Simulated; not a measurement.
# TiSi2: response to strain

Take TiSi2 (space group Fddd, No. 70) as the base.

```
CELL_PARAMETERS angstrom
      0.00000     4.13243     4.28241
      2.40310     0.00000     4.28241
      2.40310     4.13243     0.00000
ATOMIC_POSITIONS crystal
  Si 0.66301 0.33699 0.66301
  Si 0.33699 0.66301 0.33699
  Si 0.58699 0.91301 0.58699
  Si 0.91301 0.58699 0.91301
  Ti 0.00000 0.00000 0.00000
  Ti 0.25000 0.25000 0.25000
```

Cartesian axes are those of the cell as printed.

Strains are applied to the cell and any free atomic positions relax; under biaxial strain the out-of-plane vector relaxes too.

Levels (PAW, earlier PAW set): PBE (420 eV, no SOC); r2SCAN (500 eV, spin-orbit coupling left out).

The base cell above is that of PBE; each level relaxes its own structures.

Notes on the quantities. energy relative to the base: free energy F.

```tsv
case	energy relative to the base, PBE	energy relative to the base, r2SCAN
biaxial strain −4.81 %, plane normal [001], relaxed out of plane	+78 meV/atom	+81 meV/atom
biaxial strain +2.23 %, plane normal [001], relaxed out of plane	+13 meV/atom	+13 meV/atom
biaxial strain +3.56 %, plane normal [001], relaxed out of plane	+31 meV/atom	+33 meV/atom
biaxial strain +4.91 %, plane normal [001], relaxed out of plane	+58 meV/atom	+60 meV/atom
isotropic strain +0.86 %	+4.1 meV/atom	+4.3 meV/atom
isotropic strain +2.66 %	+37 meV/atom	+38 meV/atom
uniaxial strain ε_zz = +0.80 %	+1.1 meV/atom	+1.1 meV/atom
tensor shear ε_yz = −0.28 %	+0.1 meV/atom	+0.1 meV/atom
```

The two levels differ by at most about 2.7 meV/atom. They put the cases in the same order.

Without a gap, meshes like the base's 13×13×13 leave anisotropic stresses uncertain by several tenths of a GPa, and small strain energies with them. Stability against distortions was not tested. The final runs are not spin-polarised.
